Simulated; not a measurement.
The reference is GaN in the zinc blende structure (space group F-43m, No. 216).

```
GaN
1.0
    0.00000     2.27440     2.27440
    2.27440     0.00000     2.27440
    2.27440     2.27440     0.00000
N Ga
1 1
Direct
  0.75000   0.75000   0.75000
  0.00000   0.00000   0.00000
```

Cartesian axes are those of the cell as printed.

Computed with PBE, PAW, 420 eV (scalar-relativistic without spin-orbit coupling), earlier PAW set.

For the base:

- Band gap = 1.54 eV

Now apply this change: a free-standing slab of 2 layers (4 atoms, 2 a layer) is cut normal to [110], with 15 Å of vacuum and the in-plane cell held at bulk.

**Question.** Predict the new excess energy per area of both faces, gap character and band gap.

**Answer.** The excess energy per area of both faces (slab less bulk energy over the cell's area: twice a surface energy) is 2.59 J/m²; the gap character is indirect, k = (0.100, 0.429, 0) in the run's primitive reciprocal basis → Γ; the band gap goes up by 0.64 eV to 2.18 eV.

Slab and bulk use different k-meshes, which limits the precision of the excess energy. Stability against distortions was not tested. This is not the structure that GaN has at room temperature and ambient pressure. k-point labels follow each cell's own Brillouin zone.
